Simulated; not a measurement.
Start from PbS in the rock salt structure (space group Fm-3m, No. 225; a = 5.903 Å).

Perturbation: every lattice vector is stretched by 0.58 %, atoms relaxed at fixed cell.

Levels (PAW): PBEsol (420 eV, no spin-orbit coupling); r2SCAN (500 eV, no spin-orbit coupling); HSE06 (420 eV, no spin-orbit coupling); PBEsol+SOC (420 eV, noncollinear with spin-orbit coupling); HSE06+SOC (420 eV, with spin-orbit coupling).

One geometry, relaxed with PBEsol, under each level:

Notes on the quantities. electron mass: principal values; hole mass: principal values.

```tsv
level	band gap	lowest conduction level above the VBM at special points	electron mass	hole mass	pressure
PBEsol	0.26 eV	L 0.26 eV; W 2.12 eV; U 3.25 eV; K 3.25 eV	0.092, 0.15, 0.15 mₑ	–	-1.00 GPa
r2SCAN	0.62 eV	L 0.62 eV; W 2.45 eV; U 3.61 eV; K 3.61 eV	0.17 mₑ	–	1.14 GPa
HSE06	0.80 eV	L 0.80 eV; W 2.74 eV; U 3.93 eV; Γ 6.02 eV	–	–	–
PBEsol+SOC	0.17 eV	L 0.17 eV; W 2.03 eV; U 3.06 eV; K 3.06 eV	0.10, 0.51, 0.51 mₑ	0.11, 0.42, 0.42 mₑ	-1.44 GPa
HSE06+SOC	0.30 eV	L 0.30 eV; W 2.44 eV; U 3.55 eV; Γ 4.18 eV	–	–	–
```

The other levels were not relaxed again; they use the same geometry. HSE06 gaps are upper bounds (no full band path). The PBEsol+SOC gap of 0.17 eV is most likely an inverted one: spin-orbit coupling pushes the band edges at L past each other, a known failure of semilocal functionals in lead chalcogenides. So the fall from 0.26 to 0.17 eV understates the spin-orbit shift, and the masses at that level are not those of normally ordered PbS. Spin-orbit coupling is missing from the scalar runs, and it is large for Pb. Effective masses come from finite differences of ±0.01 Å⁻¹. Each relaxation kept the symmetry of its starting cell; stability was not tested. Whether a small gap is open or closed can change with the level of theory.
